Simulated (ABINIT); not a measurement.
A self-consistent single point of HgTe (F-43m, 2 atoms in the cell) with ABINIT

Level of theory: PBE, norm-conserving pseudopotentials (PseudoDojo nc-sr-05 PBE standard) (plane waves; ABINIT 10.0.3).

The input file:

```
# HgTe, PseudoDojo nc-sr-05 PBE standard
pp_dirpath "./"
pseudos "Hg.upf, Te.upf"
acell 8.9401200988 8.9401200988 8.9401200988
rprim
         0.0000000000    0.7071067812    0.7071067812
         0.7071067812   -0.0000000000    0.7071067812
         0.7071067812    0.7071067812   -0.0000000000
natom 2
ntypat 2
znucl 80 52
typat 1 2
xcart
         0.0000000000    0.0000000000    0.0000000000
         1.6726285000    1.6726285000    1.6726285000
      Angstrom
ecut 41
ixc 11
occopt 7
tsmear 0.00734986
nband 24
kptopt 1
ngkpt 7 7 7
nshiftk 1
shiftk 0 0 0
nstep 100
tolvrs 1.0e-12
prtwf 0
prtden 0
enunit 1
```

Log, with long lists cut:

```
 Symmetries : space group F-4 3 m (#216); Bravais cF (face-center cubic)

 -outvars: echo values of preprocessed input variables --------
            acell      8.9401200988E+00  8.9401200988E+00  8.9401200988E+00 Bohr
             ecut      4.10000000E+01 Hartree
           enunit           1
              ixc          11
         kptrlatt        7    0    0      0    7    0      0    0    7
          kptrlen      6.25808407E+01
            natom           2
            nband          24
            ngfft          54      54      54
             nkpt          20
            nstep         100
             nsym          24
           ntypat           2
           occopt           7
            rprim      0.0000000000E+00  7.0710678120E-01  7.0710678120E-01
                       7.0710678120E-01 -0.0000000000E+00  7.0710678120E-01
                       7.0710678120E-01  7.0710678120E-01 -0.0000000000E+00
          spgroup         216
           tolvrs      1.00000000E-12
           tsmear      7.34986000E-03 Hartree
            typat      1  2
             xred      0.0000000000E+00  0.0000000000E+00  0.0000000000E+00
                       2.5000000000E-01  2.5000000000E-01  2.5000000000E-01
            znucl       80.00000   52.00000

== DATASET  1 ==================================================================

 Exchange-correlation functional for the present dataset will be:
  GGA: Perdew-Burke-Ernzerhof functional - ixc=11
 Citation for XC functional:
  J.P.Perdew, K.Burke, M.Ernzerhof, PRL 77, 3865 (1996)

 Real(R)+Recip(G) space primitive vectors, cartesian coordinates (Bohr,Bohr^-1):
 R(1)=  0.0000000  6.3216195  6.3216195  G(1)= -0.0790937  0.0790937  0.0790937
 R(2)=  6.3216195  0.0000000  6.3216195  G(2)=  0.0790937 -0.0790937  0.0790937
 R(3)=  6.3216195  6.3216195  0.0000000  G(3)=  0.0790937  0.0790937 -0.0790937
 Unit cell volume ucvol=  5.0526017E+02 bohr^3
 Angles (23,13,12)=  6.00000000E+01  6.00000000E+01  6.00000000E+01 degrees

 getcut: wavevector=  0.0000  0.0000  0.0000  ngfft=  54  54  54
         ecut(hartree)=     41.000   => boxcut(ratio)=   2.09625

12 -101130 3 -1 1262                          pspcod,pspxc,lmax,lloc,mmax
     nproj     2     2     2     1

12 -101130 3 -1 1294                          pspcod,pspxc,lmax,lloc,mmax
     nproj     3     2     2     2

   2.42046963E+03                                ecore*ucvol(ha*bohr**3)

_setup2: Arith. and geom. avg. npw (full set) are    6336.953    6336.943

--- !BeginCycle
solver: {iscf: 7, nstep: 100, nline: 4, wfoptalg: 0, }
tolerances: {tolvrs: 1.00E-12, }
...

     iter   Etot(hartree)      deltaE(h)  residm     vres2
 ETOT  1  -271.02130421933    -2.710E+02 6.486E-01 2.071E+02
 ETOT  2  -271.41077809204    -3.895E-01 1.407E-02 6.714E+01
 ETOT  3  -271.41794625385    -7.168E-03 2.631E-03 2.181E+00
 ETOT  4  -271.41803612211    -8.987E-05 7.276E-04 5.733E-01
 ETOT  5  -271.41805362813    -1.751E-05 8.845E-04 1.039E-01
 ETOT  6  -271.41805748968    -3.862E-06 2.340E-04 5.344E-03
   [... 2 lines left out ...]
 ETOT  9  -271.41805770983    -3.721E-10 1.065E-04 4.160E-08
 ETOT 10  -271.41805770982     1.273E-11 1.027E-04 2.975E-09
 ETOT 11  -271.41805770986    -4.411E-11 6.347E-05 4.910E-10
 ETOT 12  -271.41805770982     4.565E-11 5.806E-05 2.106E-11
 ETOT 13  -271.41805770985    -2.672E-11 3.533E-05 2.224E-13

 At SCF step   13       vres2   =  2.22E-13 < tolvrs=  1.00E-12 =>converged.

 Cartesian components of stress tensor (hartree/bohr^3)
  sigma(1 1)=  2.15437836E-05  sigma(3 2)=  0.00000000E+00
  sigma(2 2)=  2.15437836E-05  sigma(3 1)=  0.00000000E+00
  sigma(3 3)=  2.15437836E-05  sigma(2 1)=  0.00000000E+00

 ----iterations are completed or convergence reached----

 reduced coordinates (array xred) for    2 atoms
       0.000000000000      0.000000000000      0.000000000000
       0.250000000000      0.250000000000      0.250000000000
 cartesian forces (eV/Angstrom) at end:
    1      0.00000000000000    -0.00000000000000     0.00000000000000
    2     -0.00000000000000     0.00000000000000    -0.00000000000000
 frms,max,avg= 1.3106478E-28 2.0533905E-28   0.000E+00  0.000E+00  0.000E+00 e/A
 length scales=  8.940120098800  8.940120098800  8.940120098800 bohr
              =  4.730907798342  4.730907798342  4.730907798342 angstroms
 Fermi (or HOMO) energy (eV) =   3.77474   Average Vxc (eV)=  -8.75766
 Eigenvalues (   eV  ) for nkpt=  20  k points:
 kpt#   1, nband= 24, wtk=  0.00292, kpt=  0.0000  0.0000  0.0000 (reduced coord)
-111.05258  -59.37656  -59.37656  -59.37656  -32.81210  -32.81210  -32.81210  -32.80892
 -32.80892   -7.64450   -3.13398   -3.13398   -3.13398   -2.72074   -2.72074    2.69431
   3.66049    3.66049    3.66049    8.07461    8.07461    8.07461   10.16282   13.18896
 prteigrs : prtvol=0 or 1, do not print more k-points.

--- !EnergyTerms
comment             : Components of total free energy in Hartree
kinetic             :  1.04534206791864E+02
hartree             :  8.55249250775844E+01
xc                  : -5.21404619672155E+01
Ewald energy        : -1.39240763995680E+02
psp_core            :  4.79054116856566E+00
local_psp           : -2.51534428049252E+02
non_local_psp       : -2.33520222879052E+01
internal            : -2.71418003262038E+02
'-kT*entropy'       : -5.44478070666343E-05
total_energy        : -2.71418057709845E+02
total_energy_eV     : -7.38566095487823E+03
band_energy         : -3.45867513680682E+01
...

-Cartesian components of stress tensor (GPa)         [Pressure= -6.3384E-01 GPa]
- sigma(1 1)=  6.33839890E-01  sigma(3 2)=  0.00000000E+00
- sigma(2 2)=  6.33839890E-01  sigma(3 1)=  0.00000000E+00
- sigma(3 3)=  6.33839890E-01  sigma(2 1)=  0.00000000E+00

 Calculation completed.
```

The run converged in 13 iterations.

The starting cell comes from a database of computed structures (which also holds hypothetical and non-ambient phases and stackings), without a prior relaxation at this level. Its lattice was rescaled by a random factor within 2.5 % of one. The run gives no clean gap (levels at the Fermi energy touch, overlap or are partly filled at this smearing), which alone does not show that the compound is a metal.

Cost on one core of a shared machine: roughly 2 min.
